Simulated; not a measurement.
O on the 1x1 (111) surface of fcc Pd, one in a 3x3 cell, energies for each (60.6 Å²). Energies are against ½ O2(g), without zero-point or thermal terms; each row is named by its start. No converged result for: 1 more start.

All values below come from PBE (plane waves to 420 eV, PAW).

Model: 37-atom slab, 6.8 Å thick at the start under the adsorbate (thin: gaps and levels are the slab's own), 4x4x1 mesh, Fermi-Dirac 0.1 eV, dipole correction, 18 atoms held, the rest relaxed; each run with such symmetry as its start has; spin only in the run from the top site (the moment is the whole cell's, part of it on Pd), none in the hollow runs, no spin-orbit, no U, no dispersion correction.

A negative adsorption energy means that the adsorbate is more stable on the surface than in its reference. Heights count from the host atoms within 0.3 Å of the top one.

| starting site | E_ads (eV) | height (Å) | nearest host atom (Å) | bonded to | Δ work function (eV) | lateral drift (Å) | moment (μB) |
|---|---|---|---|---|---|---|---|
| top Pd | 0.24 | 1.85 | Pd 1.80 | Pd | 0.62 | 0.0 | 2.9 |
| hollow Pd-Pd-Pd over Pd at depth 2.3 Å | ___ | 1.16 | Pd 1.99 | 3 Pd | 0.19 | 0.0 | – |
| hollow Pd-Pd-Pd over Pd at depth 4.5 Å | ___ | ___ | Pd 1.99 | 3 Pd | 0.21 | 0.0 | – |

### Question
What belongs in the gaps?

### Answer

- hollow Pd-Pd-Pd over Pd at depth 2.3 Å, E_ads (eV): -1.20
- hollow Pd-Pd-Pd over Pd at depth 4.5 Å, E_ads (eV): -1.39
- hollow Pd-Pd-Pd over Pd at depth 4.5 Å, height (Å): 1.13
